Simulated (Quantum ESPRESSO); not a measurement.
**Convergence test for a (001) slab of Sb (cut from a parent of space group no. 166; 6 atoms in the cell)**

```yaml
crystal:
  lattice:
    - [4.35065, 0.00000, 0.00000]
    - [-2.17532, 3.76777, 0.00000]
    - [0.00000, 0.00000, 23.99430]
  atoms:
    - { symbol: Sb, position: [0.00000, 0.00000, 0.38903] }
    - { symbol: Sb, position: [0.66667, 0.33333, 0.29174] }
    - { symbol: Sb, position: [0.66667, 0.33333, 0.54865] }
    - { symbol: Sb, position: [0.33333, 0.66667, 0.45135] }
    - { symbol: Sb, position: [0.33333, 0.66667, 0.70826] }
    - { symbol: Sb, position: [0.00000, 0.00000, 0.61097] }
```

Level of theory: LDA (PZ), PSlibrary ultrasoft (LDA) pseudopotentials (plane waves; Quantum ESPRESSO).

The starting cell comes from a database of computed structures (which also holds hypothetical and non-ambient phases and stackings), without a prior relaxation at this level. The slab is cut from that crystal, and its faces are unrelaxed. The cut runs through the short bonds within Sb's bilayers, so each face ends in half a bilayer, unlike the natural cleavage face between bilayers. Its lattice was rescaled in the plane by a random factor within 2.5 % of one. In the base run, forces exceed 1 eV/Å.

Held fixed: ecutwfc = 30 Ry; ecutrho = 180 Ry; occupations = smearing; smearing = mp; degauss = 0.019992 Ry; mixing_mode = local-TF; potentials = {Sb: Sb.pz-n-rrkjus_psl.1.0.0.UPF}; K_POINTS = automatic 7 7 1 0 0 0; conv_thr = 1e-10 Ry; mixing_beta = 0.2.

ΔF is the free energy per atom less that of the last row (28.0).

```tsv
vacuum between outermost atoms (Å)	ΔF (meV/atom)	largest force (eV/Å)	plane waves	iterations
3.0	-133.2	1.330	4007	26
4.0	-34.3	1.405	4321	29
5.0	-8.9	1.389	4621	20
6.0	-2.2	1.397	4927	20
8.0	-0.13	1.404	5551	33
10.0	-0.02	1.405	6183	29
12.0	-0.02	1.405	6779	35
14.0	0.00	1.405	7411	20
15.0	0.03	1.405	7705	34
18.0	-0.03	1.405	8637	30
22.0	-0.02	1.405	9855	23
28.0	0.00	1.405	11719	30
```

Energy within 10 meV/atom of the last row: from vacuum between outermost atoms (Å) = 5.0 on; the one before it is off by 34 meV/atom.

Largest force within 0.005 eV/Å of the last row: from vacuum between outermost atoms (Å) = 8.0 on; the one before it is off by 0.0077 eV/Å. The value it settles on is 1.405 eV/Å at this level of theory and with the other settings as held.
